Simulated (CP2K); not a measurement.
Input and output of a self-consistent single point for RbH (Fm-3m, 2 atoms in the cell) (CP2K).

Computed with LDA (Pade form), GPW, DZVP-MOLOPT-SR-GTH basis, GTH-PADE potentials (GTH_POTENTIALS) (CP2K 2026.2).

```xyz
2
Lattice="4.2484 0.0000 0.0000 2.1242 3.6792 0.0000 2.1242 1.2264 3.4688" Properties=species:S:1:pos:R:3 pbc="T T T"
Rb     4.2484     2.4528     1.7344
H      0.0000     0.0000     0.0000
```

Reference input (self-consistent single point, DFT PBEsol, GPW, DZVP-MOLOPT-SR-GTH basis, GTH-PBE potentials (GTH_POTENTIALS)): CUTOFF = 500 Ry; REL_CUTOFF = 50 Ry; KPOINTS/SCHEME = MONKHORST-PACK 5 5 5; XC_FUNCTIONAL = PBE:PBESOL; Rb/BASIS_SET = DZVP-MOLOPT-SR-GTH-q9; Rb/POTENTIAL = GTH-PBE-q9; H/BASIS_SET = DZVP-MOLOPT-SR-GTH-q1; H/POTENTIAL = GTH-PBE-q1; METHOD = GPW; EPS_DEFAULT = 1e-10; NGRIDS = 5; SCF_GUESS = ATOMIC. This run's input differs from it in these lines:

```diff
@@ -39,6 +39,3 @@
     &XC
-      &XC_FUNCTIONAL
-        &PBE
-          PARAMETRIZATION PBESOL
-        &END PBE
+      &XC_FUNCTIONAL PADE
       &END XC_FUNCTIONAL
@@ -74,3 +71,3 @@
       BASIS_SET DZVP-MOLOPT-SR-GTH-q9
-      POTENTIAL GTH-PBE-q9
+      POTENTIAL GTH-PADE-q9
     &END KIND
@@ -78,3 +75,3 @@
       BASIS_SET DZVP-MOLOPT-SR-GTH-q1
-      POTENTIAL GTH-PBE-q1
+      POTENTIAL GTH-PADE-q1
     &END KIND
```

The program printed (abridged):

```
 SCF WAVEFUNCTION OPTIMIZATION

  Step     Update method      Time    Convergence         Total energy    Change
     1 NoMix/Diag. 0.30E+00      -     0.42506643       -24.6316668854 -2.46E+01
     2 Broy./Diag. 0.30E+00      -     0.00579483       -24.8550623414 -2.23E-01
     3 Broy./Diag. 0.30E+00      -     0.02395980       -24.7321780958  1.23E-01
     4 Broy./Diag. 0.30E+00      -     0.01608233       -24.6894696400  4.27E-02
     5 Broy./Diag. 0.30E+00      -     0.00784854       -24.6865770469  2.89E-03
     6 Broy./Diag. 0.30E+00      -     0.00074273       -24.6910025196 -4.43E-03
   [... 5 lines left out ...]
    12 Broy./Diag. 0.30E+00      -     0.00000120       -24.6928162818  7.90E-06
    13 Broy./Diag. 0.30E+00      -     0.00000024       -24.6928152772  1.00E-06
    14 Broy./Diag. 0.30E+00      -     0.00000040       -24.6928154007 -1.24E-07
    15 Broy./Diag. 0.30E+00      -     0.00000008       -24.6928149286  4.72E-07
  *** SCF run converged in    15 steps ***

  Overlap energy of the core charge distribution:               0.00000000000000
  Self energy of the core charge distribution:                -48.04247015006150
  Core Hamiltonian energy:                                     10.71743039751117
  Hartree energy:                                              16.62636739478022
  Exchange-correlation energy:                                 -3.99414257085337

  Total energy:                                               -24.69281492862348

 ENERGY| Total FORCE_EVAL ( QS ) energy [hartree]            -24.692814314413177

 FORCES| Atomic forces [hartree/bohr]
 FORCES|   Atom     x               y               z               |f|
 FORCES|      1 -4.14077987E-15  1.10401802E-14  2.82942428E-14   3.06528271E-14
   [... lines left out ...]

 STRESS| Analytical stress tensor [bar]
 STRESS|                        x                   y                   z
 STRESS|      x       -2.05843690970E+04   1.98557581338E-02   1.40400931440E-02
 STRESS|      y        1.98557581338E-02  -2.05843741101E+04  -1.70351247913E-03
 STRESS|      z        1.40400931440E-02  -1.70351247913E-03  -2.05843978343E+04
 STRESS| 1/3 Trace                                            -2.05843803471E+04
```

The run converged in 15 iterations. Against the reference run the pressure goes from -1.18 to -2.06 GPa and the gap on the mesh goes from 3.119 to 3.006 eV.

The starting cell comes from a database of computed structures (which also holds hypothetical and non-ambient phases and stackings), without a prior relaxation at this level. Values carry the incompleteness of an atom-centred basis.

Cost on one core of a shared machine: roughly 50 s.
